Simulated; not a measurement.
KI: pressure series

Start from KI in the rock salt structure (space group Fm-3m, No. 225).

```yaml
crystal:
  lattice:
    - [0.00000, 3.59121, 3.59121]
    - [3.59121, 0.00000, 3.59121]
    - [3.59121, 3.59121, 0.00000]
  atoms:
    - { symbol: K, position: [0.00000, 0.00000, 0.00000] }
    - { symbol: I, position: [0.50000, 0.50000, 0.50000] }
```

Cell and atoms are relaxed at each pressure.

The values are results of an electronic-structure code, PBE, PAW, cutoff 420 eV, no SOC, not measurements.

Computed cases, in order: pressure −1 GPa; 0 GPa (base); pressure 0.3 GPa; pressure 0.7 GPa; pressure 1.5 GPa; pressure 3 GPa; pressure 5 GPa; pressure 7.5 GPa; pressure 10 GPa.

Problem. Between which two neighbouring cases does the gap turn between direct and indirect?

Solution. Between pressure 3 GPa (4.31 eV, direct at Γ) and pressure 5 GPa (4.50 eV, indirect, Γ → X). The whole series: pressure −1 GPa: 3.60 eV, direct at Γ; 0 GPa (base): 3.86 eV, direct at Γ; pressure 0.3 GPa: 3.92 eV, direct at Γ; pressure 0.7 GPa: 3.99 eV, direct at Γ; pressure 1.5 GPa: 4.11 eV, direct at Γ; pressure 3 GPa: 4.31 eV, direct at Γ; pressure 5 GPa: 4.50 eV, indirect, Γ → X; pressure 7.5 GPa: 4.29 eV, indirect, Γ → X; pressure 10 GPa: 4.11 eV, indirect, Γ → X.

Spin-orbit coupling, missing from the scalar runs, can matter with I. Load acts through the strain it causes; cell and atoms are relaxed under it. Stability against distortions was not tested. No other phases were tried under pressure: real KI takes the CsCl structure below 3 GPa already, so the turn found here belongs to rock salt KI held beyond its range of stability.
